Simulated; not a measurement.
MgO under load (space group I4/mmm), PBE, rigid bands. Condition of this run: biaxial stress in (001) of -6 GPa (compression positive) (the target of the relaxation). Band gap 4.42 eV, N_c = 5.08e18 cm⁻³ and N_v = 1.89e20 cm⁻³ at 300 K, conductivity masses along z (a = (0.00, 2.15, 2.08) Å; b = (2.15, 0.00, 2.08) Å; c = (2.15, 2.15, 0.00) Å) of 0.364 mₑ (electrons) and 2.10 mₑ (holes). Take k_BT = 0.02585 eV.

Task: Find the intrinsic carrier density and the intrinsic Fermi level.

Result: n_i = √(N_c N_v) exp(−E_g/2k_BT) = 3.10e19 × exp(−85.49) = 2.3e-18 cm⁻³. The level lies (k_BT/2) ln(N_v/N_c) = 47 meV from mid-gap (positive towards the conduction band). Each 0.1 eV added to the gap lowers n_i by a factor of 6.9.

Task: What thermal injection velocity √(2k_BT/πm) limits a ballistic channel along the direction named?

Result: 8.92e6 cm/s for electrons and 3.71e6 cm/s for holes, a ratio of √(m_h/m_e) = 2.40, for dilute carriers.

Task: A film of it is 2 nm thick, with its normal along the direction named. Estimate the confinement energies in an infinite well.

Result: ħ²π²/(2m t²) = 0.376 eV·nm²/(m/mₑ × t²) gives 258 meV for electrons and 44.8 meV for holes, so the gap would widen to about 4.72 eV. Finite barriers and nonparabolic bands lower this, and with several valleys or bands the heaviest mass along the normal sets the lowest level, not this average.

Rigid bands with the computed gap; masses take one relaxation time for all states. Spin-orbit coupling is left out. Geometry: cell and atoms relaxed with PBEsol.
